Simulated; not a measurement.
The parent structure is PbZrO3 (space group R3c, No. 161; a = 5.8429 Å, c = 14.4283 Å (hexagonal axes); a hypothetical phase, not in the database extracts checked).

Method: PBEsol (PAW; 420 eV plane waves; no spin-orbit coupling).

For the base:

The band gap comes out as 2.95 eV.

Modification: cell and atoms relaxed at a pressure of 0.3 GPa.

### Question
What does the calculation give for the band gap after the change?

### Answer
The band gap stays 2.95 eV.

Spin-orbit coupling, missing from the scalar runs, can matter with Pb. Load acts through the strain it causes; cell and atoms are relaxed under it. Whether these cells are dynamically stable was not tested.
